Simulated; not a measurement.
Checking a run of the unnamed code on SrB₂ (I4/mcm, 6 atoms in the cell). The aim is a self-consistent single point with DFT, revPBE, plane waves, default PAW files made with PBE.

The input file:

Unnamed-code input:
```yaml
crystal:
  lattice:
    - [-4.574335, 4.574335, 3.680674]
    - [4.574335, -4.574335, 3.680674]
    - [4.574335, 4.574335, -3.680674]
  atoms:
    - { symbol: B, position: [0.158000, 0.658000, 0.816000] }
    - { symbol: B, position: [0.342000, 0.158000, 0.500000] }
    - { symbol: B, position: [0.658000, 0.842000, 0.500000] }
    - { symbol: B, position: [0.842000, 0.342000, 0.184000] }
    - { symbol: Sr, position: [0.750000, 0.750000, 0.000000] }
    - { symbol: Sr, position: [0.250000, 0.250000, 0.000000] }
basis:
  ecutwfc: 125.0 eV
kpoints:
  mp_grid:
    grid: [3, 3, 3]
    shift: [0.5, 0.5, 0.5]
hamiltonian:
  xc: revpbe
  pseudopotentials:
    kind: paw
scf:
  occupations:
    method: cold
    width: 0.136 eV
output:
  forces: true
  eigenvalues: true
  stress: true
```

Output, abridged:

```
WARN basis.ecutwfc = 125 eV is below the records' recommended cutoff, and the density's cutoff is lower with it unless basis.ecutrho_ratio is high enough to …
   [... lines left out ...]
Pseudopotential: Sr, paw, valence charge 10
Crystal: 6 atoms, lattice volume = 308.066 Å³
Basis set: ecut = 125 eV, 987 PW (Γ), exchange–correlation on 60×60×60 points (8 copies of the dense FFT grid, shifted against one another)
Bands: 22, of which v1, the nominal top of the filled ones, is band 16 counted from 1 (15 counted from 0)
Symmetry: 16 space group operations
Space group: I4/mcm (ITA 140), of the structure as read, at distance tolerance 6.8e-5 Å
k-points: 6 of 27
PAW frozen core: B, regenerated for the run's functional, and the local potential with it
PAW frozen core: Sr, regenerated for the run's functional, and the local potential with it
Initial density: superposition of atomic densities (neutral atoms: chi_scale 0, normalization atom), corrected by the library's trained network
Initial wavefunctions: pseudopotential atomic-orbital guess
Eigensolver: davidson
Functional: x = revpbe(κ = 1.245, μ = 0.2195149727645171), c = pbe(β = 0.06672455060314922)
SCF iter   1: F=—  HF=-7689.892387 eV  |F-HF|=—  |Δ(HF+E_count)|=         —  Δρ=3.87e-2  dr2=2.78e0  ethr=1.77e-3  ⟨swp⟩=6.3  Hψ=667  notcnv=0
all-band conjugate gradients solve this SCF's bands
preconditioner: auto → Resta (q_TF=auto, 1.871 Å⁻¹)
SCF iter   2: F=—  HF=-7689.453706 eV  |F-HF|=—  |Δ(HF+E_count)|=   4.39e-1  S|Δr|=    0.00e0  Δρ=1.95e-2  dr2=7.07e-1  ethr=1.77e-3  ⟨swp⟩=2.0  Hψ=311  notcnv=0  defer=1
   [... lines left out ...]
SCF iter   6: F=—  HF=-7689.279547 eV  |F-HF|=—  |Δ(HF+E_count)|=   3.12e-5  S|Δr|=    0.00e0  Δρ=2.91e-5  dr2=7.37e-6  ethr=2.64e-7  ⟨swp⟩=2.0  Hψ=188  notcnv=0  defer=1
SCF iter   7: F=—  HF=-7689.279561 eV  |F-HF|=—  |Δ(HF+E_count)|=   1.40e-5  S|Δr|=    0.00e0  Δρ=1.03e-5  dr2=8.03e-7  ethr=2.30e-8  ⟨swp⟩=2.0  Hψ=187  notcnv=0  defer=1
SCF iter   8: F=-7689.279563 eV  HF=-7689.279562 eV  |F-HF|=1.09e-7  |Δ(HF+E_count)|=   1.42e-6  S|Δr|=    0.00e0  Δρ=3.40e-6  dr2=7.68e-8  ethr=3.13e-10  ⟨swp⟩=7.5  Hψ=607  notcnv=0
SCF 1 converged in 8 iterations: F = -7689.279563 eV  dr2 = 7.68e-8
Stability not checked (fill_not_monotonic)
Free energy (F): -7689.279563 eV
Internal energy: -7689.296972 eV  (E = F + TS)
E sigma→0 (E₀):  -7689.285366 eV
Entropy (-TS):   0.017410 eV (2.902 meV/atom)
Fermi energy:    0.899966 eV
--- Forces (eV/Å), atoms counted from 1 ---
  atom   1  B      0.17086562     0.17086562    -0.00000000
  atom   2  B      0.17086562    -0.17086562    -0.00000000
  atom   3  B     -0.17086562     0.17086562     0.00000000
   [... lines left out ...]
  atom   6  Sr     0.00000000    -0.00000000     0.00000000
--- Stress (GPa, compression-positive) ---
       -5.554818       0.000000       0.000000
        0.000000      -5.554818      -0.000000
       -0.000000      -0.000000      -0.464618
  P = ⅓ Tr σ = -3.8581 GPa (-38.581 kbar)
  The stress holds the Pulay correction. Without it, at fixed plane waves, as pw.x and ABINIT print it: P = -23.4956 GPa
```

Task: Is this run sound? If not, what is wrong?

Result: The run is not sound. The fault is a basis or grid far too coarse for these potentials. The error of an incomplete plane-wave basis or grid does not cancel at such settings. To fix it, restore the cutoff that the potentials need and check convergence. The run converged in 8 iterations without an error; against the sound input the free energy goes up by 2.65 eV/atom, the pressure moves little (-3.95 to -3.86 GPa) and the largest force goes from 0.320 to 0.242 eV/Å. At a fixed set of plane waves, without the program's Pulay estimate, the pressure is -23.50 GPa against -3.96 GPa.

An input that runs soundly differs in these lines (not the only fix; some lines may just follow from the change or write a value another way):
```diff
-basis:
-  ecutwfc: 125.0 eV
```

With that input, the run converged in 8 iterations: free energy E − TS (on the zero of these files) -7705.1798 eV; Fermi level (on the code's own zero) 0.60 eV; pressure -3.95 GPa; largest force (vector length) 0.320 eV/Å (DFT, revPBE, plane waves, default PAW files made with PBE).

On the sound input: the starting cell was generated: these elements placed on a structure prototype, without a prior relaxation; it need not be a known phase or ordering of this composition. At 308 Å³ for six atoms the cell is strongly stretched, with the boron atoms too far apart to bond, and the pressure of about -4 GPa pulls it inwards. Both runs are without spin polarisation; a magnetic state, which such separated atoms may prefer, was not tried. The comparison therefore shows the effect of the cutoff, not the properties of a real SrB₂ phase. The unnamed code's pressure includes its estimate of the finite-basis (Pulay) stress.
